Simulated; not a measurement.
A self-consistent single point of LaC₂ (I4/mmm, 3 atoms in the cell) with the unnamed code.

Method of the run: PBEsol with spin-orbit coupling, PAW files made with PBE (plane waves; the unnamed code).

```xyz
3
Lattice="-1.9772 1.9772 3.2882 1.9772 -1.9772 3.2882 1.9772 1.9772 -3.2882" Properties=species:S:1:pos:R:3 pbc="T T T"
La     0.0000     0.0000     0.0000
C      0.0000     0.0000     2.6428
C      0.0000     0.0000     3.9337
```

Reference input (self-consistent single point, DFT, PBEsol, plane waves, PAW files made with PBE): kpoints.mp_grid.grid = 14 14 14; hamiltonian.xc = pbesol; hamiltonian.pseudopotentials = {kind: paw} (the program's default PAW files); scf.occupations.method = fermi_dirac; scf.occupations.width = 0.0073 Ry. This run's input differs from it in these lines:

Unnamed-code input:
```diff
@@ -13,3 +13,6 @@
   xc: pbesol
-  pseudopotentials: { paw: { folder: ./paw }, kind: paw }
+  pseudopotentials: { paw: { folder: ./paw }, kind: paw_fr }
+magnetization:
+  noncollinear: true
+  spin_orbit: true
 scf:
```

Output, abridged:

```
SCF iter   1: F=—  HF=-6661.151505 eV  |F-HF|=—  |Δ(HF+E_count)|=         —  Δρ=6.85e-2  dr2=2.34e0  dr2_m=0.00e0 (ungated)  ethr=3.10e-3  |M|=0.00e0 ∫|m|=0.00e0 μB  |m|>n=0.0e0 m-floor=0.0e0 τ_xc=0.0e0  β_m=0.30  ⟨swp⟩=4.5  Hψ=18752  notcnv=0
all-band conjugate gradients solve this SCF's bands
preconditioner: auto → Kerker (q_TF=auto, 2.311 Å⁻¹)
spin=Noncollinear: Kerker preconditioning applied to the charge; magnetization (m_x, m_y, m_z) channels mix plain (no charge-response kernel on spin).
   [... lines left out ...]
SCF iter   7: F=—  HF=-6660.431035 eV  |F-HF|=—  |Δ(HF+E_count)|=   9.58e-7  Δρ=1.90e-5  dr2=1.51e-7  dr2_m=0.00e0 (ungated)  ethr=2.09e-8  |M|=0.00e0 ∫|m|=0.00e0 μB  |m|>n=0.0e0 m-floor=0.0e0 τ_xc=0.0e0  β_m=0.98  ⟨swp⟩=2.0  Hψ=4691  notcnv=0
SCF iter   8: F=-6660.431036 eV  HF=-6660.431036 eV  |F-HF|=6.12e-10  |Δ(HF+E_count)|=   8.71e-8  Δρ=2.66e-6  dr2=3.07e-9  dr2_m=0.00e0 (ungated)  ethr=5.26e-10  |M|=0.00e0 ∫|m|=0.00e0 μB  |m|>n=0.0e0 m-floor=0.0e0 τ_xc=0.0e0  ⟨swp⟩=8.3  Hψ=18312  notcnv=0
SCF 1 converged in 8 iterations: F = -6660.431036 eV  dr2 = 3.07e-9
Magnetization: |M| = 0.0000 μB,  M = (+0.0000, +0.0000, +0.0000) μB
Absolute magnetization: 0.0000 μB (∫|m|)
  site 0: m = (+0.0000, +0.0000, +0.0000) μB, |m| = 0.0000 μB  (R = 1.09 Å)
  site 1: m = (+0.0000, +0.0000, +0.0000) μB, |m| = 0.0000 μB  (R = 0.53 Å)
  site 2: m = (+0.0000, +0.0000, +0.0000) μB, |m| = 0.0000 μB  (R = 0.53 Å)
Free energy (F): -6660.431036 eV
Internal energy: -6660.397607 eV  (E = F + TS)
E sigma→0 (E₀):  -6660.414321 eV
Entropy (-TS):   -0.033429 eV (-11.143 meV/atom)
Fermi energy:    10.130229 eV
--- Forces (eV/Å), atoms counted from 1 ---
  atom   1  La     0.00000000    -0.00000000    -0.00000000
  atom   2  C      0.00000000    -0.00000000    -0.25799555
  atom   3  C     -0.00000000    -0.00000000     0.25799555
--- Stress (GPa, compression-positive) ---
       -3.534000       0.000000       0.000000
        0.000000      -3.534000      -0.000000
        0.000000      -0.000000      -2.327382
  P = ⅓ Tr σ = -3.1318 GPa (-31.318 kbar)
  The stress holds the Pulay correction. Without it, at fixed plane waves, as pw.x and ABINIT print it: P = -3.2825 GPa
```

The run converged in 8 iterations. Against the reference run the pressure moves little (-3.12 to -3.13 GPa) and the largest force hardly changes (0.255 to 0.258 eV/Å).

The starting cell comes from a database of computed structures (which also holds hypothetical and non-ambient phases and stackings), without a prior relaxation at this level. Its lattice was rescaled by a random factor within 2.5 % of one. With a pressure of about -3 GPa the cell is away from its equilibrium volume at this level. The unnamed code's pressure includes its estimate of the finite-basis (Pulay) stress.

Cost on one core of a shared machine: roughly 60 s.
